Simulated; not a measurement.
Zinc-blende BN (cubic, lowered to R3m by the stress), PBE, rigid bands: Condition of this run: biaxial stress in (111) of 18 GPa (compression positive) (the target of the relaxation). band gap 4.46 eV, N_c = 2.22e19 cm⁻³ and N_v = 5.16e19 cm⁻³ at 300 K, conductivity masses of 0.388 mₑ (electrons) and 0.674 mₑ (holes). Take k_BT = 0.02585 eV.

Task: What thermal injection velocity √(2k_BT/πm) limits a ballistic channel?

Result: 8.64e6 cm/s for electrons and 6.55e6 cm/s for holes, a ratio of √(m_h/m_e) = 1.32, for dilute carriers.

Task: Find the intrinsic carrier density and the intrinsic Fermi level.

Result: n_i = √(N_c N_v) exp(−E_g/2k_BT) = 3.38e19 × exp(−86.26) = 1.2e-18 cm⁻³. The level lies (k_BT/2) ln(N_v/N_c) = 11 meV from mid-gap (positive towards the conduction band). Each 0.1 eV added to the gap lowers n_i by a factor of 6.9.

Task: A film of it is 2 nm thick. Estimate the confinement energies in an infinite well.

Result: ħ²π²/(2m t²) = 0.376 eV·nm²/(m/mₑ × t²) gives 242 meV for electrons and 139 meV for holes, so the gap would widen to about 4.84 eV. Finite barriers and nonparabolic bands lower this, and with several valleys or bands the heaviest mass along the normal sets the lowest level, not this average.

Rigid, parabolic bands with the computed gap; masses take one relaxation time for all states. Spin-orbit coupling is left out. Geometry: cell and atoms relaxed with PBEsol.
